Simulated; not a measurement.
```xyz
28
Lattice="4.2375 0.0000 0.0000 0.0000 5.9900 0.0000 0.0000 0.0000 30.5025" Properties=species:S:1:pos:R:3 pbc="T T T"
In     0.0000    -0.1176    -0.0411
As     2.1187     1.4268    -0.0051
In     2.1187     2.8318     2.2345
As     0.0000     4.3980     2.1925
In     0.0000    -0.1621     4.4432
As     2.1187     1.3994     4.4684
In     2.1187     2.8396     6.6985
As     0.0000     4.4015     6.6985
In     0.0000    -0.1621     8.9538
As     2.1187     1.3994     8.9286
In     2.1187     2.8318    11.1626
As     0.0000     4.3980    11.2045
In     0.0000    -0.1176    13.4382
As     2.1187     1.4268    13.4021
Hg     2.1187     2.9926    15.4668
S      0.0000     4.5744    15.6216
Hg     0.0000     0.1728    17.7381
S      2.1187     1.6469    17.7148
Hg     2.1187     3.1400    19.8347
S      0.0000     4.6325    19.8275
Hg     0.0000     0.1434    21.9498
S      2.1187     1.6393    21.9498
Hg     2.1187     3.1400    24.0649
S      0.0000     4.6325    24.0721
Hg     0.0000     0.1728    26.1615
S      2.1187     1.6469    26.1848
Hg     2.1187     2.9926    28.4328
S      0.0000     4.5744    28.2780
```

Level of theory: PBE (plane waves to 420 eV, PAW). Scalar-relativistic, without spin–orbit coupling; with elements this heavy it can move edges by tenths of an eV. Its k-point mesh 7×5×1, Fermi–Dirac width 0.01 eV.

### Question
This cell holds two materials in layers. Name them, and give its gap.

### Answer
A (110) superlattice of 7 layers of InAs and 7 of HgS (both in the zinc blende type), in-plane lattice that of HgS; the cell holds In7As7Hg7S7 (HgS held in this type, which need not be the stable form).
| Property | Value |
|---|---|
| strain of bulk InAs held on this lattice, in plane and along the normal | -3.14 and -3.18 %, then +2.44 % |
| PBE gap of the superlattice over the mesh and listed points off it | under 0.05 eV |
